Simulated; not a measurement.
A structure of (SrO)12/(LiCl)4 rock salt (110) superlattice on LiCl off equilibrium:

```xyz
32
Lattice="3.6416 0.0000 0.0000 0.0000 5.1500 0.0000 0.0000 0.0000 29.4934" Properties=species:S:1:pos:R:3 pbc="T T T"
Sr     0.0000     0.0000     0.0000
O      0.0000     2.5750     0.0000
Sr     1.8208     2.5750     1.8509
O      1.8208     0.0000     1.8509
Sr     0.0000     0.0000     3.7017
O      0.0000     2.5750     3.7017
Sr     1.8208     2.5750     5.5526
O      1.8208     0.0000     5.5526
Sr     0.0000     0.0000     7.4034
O      0.0000     2.5750     7.4034
Sr     1.8208     2.5750     9.2543
O      1.8208     0.0000     9.2543
Sr     0.0000     0.0000    11.1051
O      0.0000     2.5750    11.1051
Sr     1.8208     2.5750    12.9560
O      1.8208     0.0000    12.9560
Sr     0.0000     0.0000    14.8068
O      0.0000     2.5750    14.8068
Sr     1.8208     2.5750    16.6577
O      1.8208     0.0000    16.6577
Sr     0.0000     0.0000    18.5085
O      0.0000     2.5750    18.5085
Sr     1.8208     2.5750    20.3594
O      1.8208     0.0000    20.3594
Li     0.0000     0.0000    22.1952
Cl     0.0000     2.5750    22.1952
Li     1.8208     2.5750    24.0160
Cl     1.8208     0.0000    24.0160
Li     0.0000     0.0000    25.8368
Cl     0.0000     2.5750    25.8368
Li     1.8208     2.5750    27.6576
Cl     1.8208     0.0000    27.6576
```

All values below come from PBE (plane waves to 420 eV, PAW). No spin–orbit coupling. Its k-point mesh 7×5×1, Fermi–Dirac width 0.01 eV.

**Question.** What forces act on the atoms (eV/Å, in the order given), and what is the pressure?

**Answer.** 
| atom | Fx | Fy | Fz |
|---|---|---|---|
| Sr1 | 0.000 | 0.000 | 3.090 |
| O2 | 0.000 | 0.000 | -0.209 |
| Sr3 | 0.000 | 0.000 | -0.470 |
| O4 | 0.000 | 0.000 | -0.235 |
| Sr5 | 0.000 | 0.000 | 0.029 |
| O6 | 0.000 | 0.000 | 0.066 |
| Sr7 | 0.000 | 0.000 | -0.010 |
| O8 | 0.000 | 0.000 | -0.018 |
| Sr9 | 0.000 | 0.000 | 0.002 |
| O10 | 0.000 | 0.000 | 0.005 |
| Sr11 | 0.000 | 0.000 | -0.001 |
| O12 | 0.000 | 0.000 | -0.002 |
| Sr13 | 0.000 | 0.000 | 0.001 |
| O14 | 0.000 | 0.000 | 0.002 |
| Sr15 | 0.000 | 0.000 | -0.002 |
| O16 | 0.000 | 0.000 | -0.005 |
| Sr17 | 0.000 | 0.000 | 0.010 |
| O18 | 0.000 | 0.000 | 0.018 |
| Sr19 | 0.000 | 0.000 | -0.029 |
| O20 | 0.000 | 0.000 | -0.066 |
| Sr21 | 0.000 | 0.000 | 0.470 |
| O22 | 0.000 | 0.000 | 0.235 |
| Sr23 | 0.000 | 0.000 | -3.090 |
| O24 | 0.000 | 0.000 | 0.209 |
| Li25 | 0.000 | 0.000 | -0.884 |
| Cl26 | 0.000 | 0.000 | 2.893 |
| Li27 | 0.000 | 0.000 | 0.163 |
| Cl28 | 0.000 | 0.000 | 0.093 |
| Li29 | 0.000 | 0.000 | -0.163 |
| Cl30 | 0.000 | 0.000 | -0.093 |
| Li31 | 0.000 | 0.000 | 0.884 |
| Cl32 | 0.000 | 0.000 | -2.893 |

Pressure: 1.81 GPa.
